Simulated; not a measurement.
Take BaTiO3 (space group P4mm, No. 99) as the base.

```cif
data_BaO3Ti
_chemical_formula_sum 'Ti1 Ba1 O3'
_space_group_name_H-M_alt 'P4mm'
_space_group_IT_number 99
_space_group_name_Hall 'P 4 -2'
_cell_length_a 3.98510
_cell_length_b 3.98510
_cell_length_c 4.20426
_cell_angle_alpha 90.000
_cell_angle_beta 90.000
_cell_angle_gamma 90.000
loop_
_atom_site_label
_atom_site_type_symbol
_atom_site_symmetry_multiplicity
_atom_site_Wyckoff_symbol
_atom_site_fract_x
_atom_site_fract_y
_atom_site_fract_z
_atom_site_occupancy
Ti1 Ti 1 b 0.50000 0.50000 0.45787 1
Ba1 Ba 1 a 0.00000 0.00000 0.94066 1
O1 O 1 b 0.50000 0.50000 0.88874 1
O2 O 2 c 0.00000 0.50000 0.40937 1
```

Computed with PBE, without spin-orbit coupling, earlier PAW set.

For the base:

```
Quantity      Result
--------  ----------
Density   5.80 g/cm³
Band gap     1.85 eV
```

The change: a hydrostatic pressure of 100 GPa.

Question: What does the calculation give for the density, gap character, band gap and hole mass after the change?

Answer: The density goes up by 2.32 g/cm³, from 5.80 g/cm³ to 8.12 g/cm³; the gap character amounts to direct at Γ; the band gap increases by 0.10 eV (1.85 eV → 1.95 eV); the hole mass (degenerate bands, along [100]) comes out as 0.29, 0.86, 0.86 mₑ (at Γ).

Load acts through the strain it causes; cell and atoms are relaxed under it. At 100 GPa the cell is cubic (Pm-3m), no longer tetragonal, so the changes include the loss of the polar distortion. Masses are band curvatures over ±0.01 Å⁻¹ around the edge. Stability against distortions was not tested. Competing high-pressure phases were not computed. The final runs are not spin-polarised. k-point labels follow each cell's own Brillouin zone.
